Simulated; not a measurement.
Base system: InSb in the zinc blende structure (space group F-43m, No. 216; a = 6.5559 Å).

The values are results of an electronic-structure code, r2SCAN, PAW, cutoff 500 eV, scalar-relativistic without spin-orbit coupling, not measurements.

For the base:

Band gap: zero
Gap character: absent

The change: full substitution In → Al; the structure is relaxed again.

Tabulated Pauling electronegativity and covalent radius: In 1.78, 1.42 Å; Al 1.61, 1.21 Å.

**Question.** What happens to the band gap, hole mass and gap character?

**Answer.** The band gap goes from zero to 1.51 eV; the hole mass (degenerate bands, along [100]) comes out as 0.11, 0.35, 0.35 mₑ (at Γ); the gap character changes from absent to indirect, Γ → Γ–X (85 % along).

Spin-orbit coupling, missing from the scalar runs, can matter with Sb. Masses are band curvatures over ±0.01 Å⁻¹ around the edge. Stability against distortions was not tested. The final runs are not spin-polarised. Gaps under 0.05 eV, about the width of the smearing, are given as zero. The zero or small gap of InSb can change with the level of theory.
